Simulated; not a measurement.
# Point defect Ta_Mo in bcc Mo

Level of theory: PBE, PAW (plane waves to 420 eV). Details: 54-site cell; 4×4×4 shifted k-points; start: the Mo site; no spin–orbit coupling; finite-size errors of tenths of an eV; the relaxation kept the symmetry of the starting site.

Neighbours after relaxation, in Å: of the Ta atom: Mo 2.76, Mo 2.76, Mo 2.76, Mo 2.76, Mo 2.76, Mo 2.76, Mo 2.76, Mo 2.76 (the shell may go on).

Formation energies E_f are those of the neutral cell. Chemical conditions: host crystal and elements as references (Δμ(Mo) = 0.00 eV, Δμ(Ta) = 0.00 eV; Ta taken from its element, since no compound that bounds it was computed at this level; only phases computed here count, gases as isolated molecules at 0 K). Reference phases: Mo: bcc Mo, Ta: bcc Ta.

```json
[
 {"charge": "0", "moment (μB)": "not spin-polarised", "point group": "Oh", "largest move off a lattice site (Å)": "0.02", "E_f, host crystal and elements as references (eV)": "-0.43"}
]
```

Point groups are those of the whole cell at tolerances of 0.03 and 0.1 Å ("near" where only the looser one holds); none is given for unsettled states.

All states together cost very roughly 4 core-minutes.
